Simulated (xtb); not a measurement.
xtb 6.7.1, GFN2-xTB: O=Cc1cc2cc3sc(C#Cc4cc5cc6sccc6cc5s4)cc3cc2s1, 38 atoms. The geometry is a generated start, not checked to be a minimum at this level.

```json
{
  "run_flags": "--grad",
  "method": "GFN2-xTB",
  "--acc": "1 (default)",
  "--etemp (K)": "300 (default)",
  "basis_functions": "146",
  "valence_electrons": "132"
}
```

One run each on 1 thread. Values of broydamp tried: 0.02, 0.05, 0.1, 0.2, 0.4 (default), 0.6, 0.8, 1.

Problem. Which value of broydamp needs the fewest SCC iterations, and what happens away from it?

Solution. Fewest SCC iterations, within one of each other: 0.2 with 13, 0.4 (default) with 13, 0.6 with 13, 0.8 with 14. The count rises to 20 at 0.02. All converge to one solution.

| broydamp | SCC iterations | end |
|---|---|---|
| 0.02 | 20 | same solution |
| 0.05 | 18 | same solution |
| 0.1 | 15 | same solution |
| 0.2 | 13 | same solution |
| 0.4 (default) | 13 | same solution |
| 0.6 | 13 | same solution |
| 0.8 | 14 | same solution |
| 1 | 16 | same solution |
